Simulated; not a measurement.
# CaF2: Sc on a Ca site (arrangement B)

The parent structure is an 18-atom supercell of CaF$_{2}$ in the fluorite structure (space group Fm-3m, No. 225; a = 5.511 Å) at its relaxed geometry.

Perturbation: a neutral Sc on a Ca site (arrangement B), atoms relaxed at fixed cell, starting from a slightly rattled geometry.

Calculations: unnamed code, PBE, PAW, cutoff 420 eV, without spin-orbit coupling. Settings: 5×4×5 k-points, 0.01 eV Fermi–Dirac smearing.

The gap of the supercell changes from 7.14 eV to zero and the total moment of the cell amounts to 1.0 μB. The largest displacement of a host atom from its site in the perfect cell is 0.05 Å and the mean distance from the defect site to its nearest host atoms falls by 0.04 Å, from 2.39 Å to 2.35 Å.

Final structure:

```
Ca5ScF12
1.0
    2.75548     5.51096     2.75548
    2.75548    -5.51096     2.75548
    5.51096     2.75548    -2.75548
Sc Ca F
1 5 12
Direct
  0.16676   0.50002   0.66529
  0.00115   0.00202   0.99640
  0.33225   0.99810   0.33430
  0.66672   0.00006   0.66534
  0.50207   0.49984   0.99803
  0.83143   0.50030   0.33262
  0.53383   0.62361   0.66843
  0.37527   0.12600   0.99797
  0.70765   0.12576   0.33240
  0.04489   0.13104   0.66237
  0.88179   0.62434   0.99434
  0.20684   0.61957   0.33660
  0.28862   0.86897   0.66842
  0.12668   0.38074   0.99403
  0.45142   0.37577   0.33649
  0.79984   0.37643   0.66215
  0.62579   0.87442   0.99822
  0.95822   0.87422   0.33270
```

Cost of the whole job for the changed cell (relaxation, final SCF and bands): about 40 core-minutes (a rough figure).

Other magnetic orders, which the real material may have, were not ruled out. The cell is small, so the values are those of an ordered compound at a high defect concentration; dilute-limit values will differ. The defect cell is spin-polarised and ends with 1.0 μB.
